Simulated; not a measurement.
## Tl: strain tensor (xx, yy, zz, yz, xz, xy) = (+1.01, −1.25, +0.57, −1.02, +0.36, −0.07) %

The reference is Tl in the hcp (Mg type) structure (space group P6_3/mmc, No. 194; a = 3.5551 Å, c = 5.5165 Å; relaxed with 0.1 eV smearing on the 19×19×11 mesh). This cell shape is sensitive to mesh and smearing: at 15×15×9 and 0.05 eV it relaxes to a = 3.521 Å, c = 5.603 Å, a change as large as the strain applied here. Axes: x lies along a and z along c of the hexagonal cell.

Perturbation: the symmetric strain tensor [0.0101 -0.0007 0.0036; -0.0007 -0.0125 -0.0101; 0.0036 -0.0101 0.0057]; the atoms relax in the strained cell.

Computed with r2SCAN (PAW; 500 eV plane waves; scalar-relativistic without spin-orbit coupling), earlier PAW set. k-mesh 19×19×11 (Γ-centred); smearing 0.1 eV (Fermi–Dirac).

```tsv
quantity	base	changed	shift
space group	P6_3/mmc (No. 194)	P-1 (No. 2)	–
shortest interatomic distance	3.438 Å	3.417 Å	-0.021 Å
energy relative to the base (free energy F)	0 meV/atom	+0.5 meV/atom	+0.5 meV/atom
pressure (mean of the normal stresses, compression positive)	0.0 GPa	-0.1 GPa	-0.1 GPa
band gap	zero	zero	–
largest internal atomic displacement	–	0.023 Å	–
stress (xx, yy, zz, yz, xz, xy; compression positive)	–	(-0.1, 0.0, -0.2, 0.1, -0.1, 0.0) GPa	–
```

Final structure:

```yaml
crystal:
  lattice:
    - [3.59102, -0.00249, 0.01280]
    - [-1.79766, 3.04158, -0.03765]
    - [0.01986, -0.05599, 5.54790]
  atoms:
    - { symbol: Tl, position: [0.32966, 0.65902, 0.75002] }
    - { symbol: Tl, position: [0.67034, 0.34098, 0.24998] }
```

Whether these cells are dynamically stable was not tested.
